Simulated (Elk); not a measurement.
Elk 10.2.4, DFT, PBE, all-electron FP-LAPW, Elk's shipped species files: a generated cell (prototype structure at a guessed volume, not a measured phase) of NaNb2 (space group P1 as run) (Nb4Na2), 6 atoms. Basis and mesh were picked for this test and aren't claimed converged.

```json
{
 "cell": "5.61, 5.61, 5.61 Å; 60, 60, 60°",
 "task": "ground state",
 "xctype": "20",
 "swidth": "0.004 Hartree",
 "k mesh (ngridk)": "6×6×6",
 "maxscl": "100",
 "rgkmax": "7 (default)",
 "empty states an atom (nempty)": "4 (default)",
 "epspot (Hartree)": "1e-06 (default)",
 "epsengy (Hartree)": "0.0001 (default)",
 "k-points after symmetry": "216",
 "largest_matrix_size": "430",
 "valence_states": "59"
}
```

One run each.

All on 4 threads, 1 BLAS thread. Base settings, kept where nothing else is said: mixtype = 3 (default), mixsdb = 5 (default), broydpm = [0.4, 0.15] (default), tefvit = false (default) (beta0, autolinengy not set). The settings tried:
- mixsdb = 3
- broydpm = [0.2, 0.15]
- broydpm = [0.7, 0.15]
- mixtype = 1, beta0 = 0.1
- tefvit = true
- mixsdb = 2
- the base settings
- mixtype = 0, beta0 = 0.1
- mixsdb = 20
- mixtype = 1, beta0 = 0.01
- broydpm = [0.1, 0.15]
- broydpm = [0.4, 0.01]
- autolinengy = true
- broydpm = [0.05, 0.15]
- broydpm = [0.4, 0.5]
- mixsdb = 8
- mixtype = 1, beta0 = 0.05 (default)
- mixsdb = 12
- mixtype = 0, beta0 = 0.3

Q: Which settings need the fewest self-consistent loops, which the most, and do any fail to converge?

A: Fewest self-consistent loops, with those close behind: mixsdb = 20 (18); mixsdb = 8 (19); mixsdb = 12 (19); the base settings (21). Most among those that reach the base run's result: mixtype = 1, beta0 = 0.01 (64). No count from: tefvit = true (unfinished when stopped at the time that we allowed, after 92 self-consistent loops). No convergence: mixtype = 0, beta0 = 0.1 (without self-consistency in 100 loops); mixtype = 0, beta0 = 0.3 (without self-consistency in 100 loops); broydpm = [0.4, 0.5] (without self-consistency in 100 loops).

| setting | self-consistent loops | end |
|---|---|---|
| mixsdb = 20 | 18 | converged |
| mixsdb = 8 | 19 | converged |
| mixsdb = 12 | 19 | converged |
| the base settings | 21 | converged |
| broydpm = [0.2, 0.15] | 22 | converged |
| broydpm = [0.4, 0.01] | 22 | converged |
| autolinengy = true | 23 | converged |
| broydpm = [0.1, 0.15] | 24 | converged |
| mixsdb = 3 | 29 | converged |
| broydpm = [0.7, 0.15] | 29 | converged |
| mixsdb = 2 | 33 | converged |
| broydpm = [0.05, 0.15] | 37 | converged |
| mixtype = 1, beta0 = 0.05 (default) | 47 | converged |
| mixtype = 1, beta0 = 0.1 | 47 | converged |
| mixtype = 1, beta0 = 0.01 | 64 | converged |
| mixtype = 0, beta0 = 0.1 | 100 | not converged |
| mixtype = 0, beta0 = 0.3 | 100 | not converged |
| broydpm = [0.4, 0.5] | 100 | not converged |

An iteration's cost differs between solvers, so these counts don't give the time.
